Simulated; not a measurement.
Consider HfN in the rock salt structure (space group Fm-3m, No. 225; a = 4.5482 Å; relaxed with 0.1 eV smearing). Axes: x, y, z lie along the cube axes.

All numbers come from DFT with PBE, PAW potentials and a 420 eV plane-wave cutoff, scalar-relativistic without spin-orbit coupling.

Base values:

| Item | Value |
|---|---|
| Pressure | 0.0 GPa |
| Shortest interatomic distance | 2.274 Å |

Perturbation: compressive biaxial strain of 0.89 % in the plane normal to [110], as in epitaxy on a mismatched substrate; the out-of-plane cell vector and the atoms relax.

Problem. How does this affect the pressure, out-of-plane strain, energy relative to the base and shortest interatomic distance?

Solution. The pressure (mean of the normal stresses, compression positive) goes from zero to 3.1 GPa; the out-of-plane strain is +0.66 %; the energy goes up by 3.0 meV/atom; the shortest interatomic distance falls by 0.020 Å to 2.254 Å.

No phonon test of stability was made. All final runs are without spin polarisation. An odd electron count without spin: HfN.
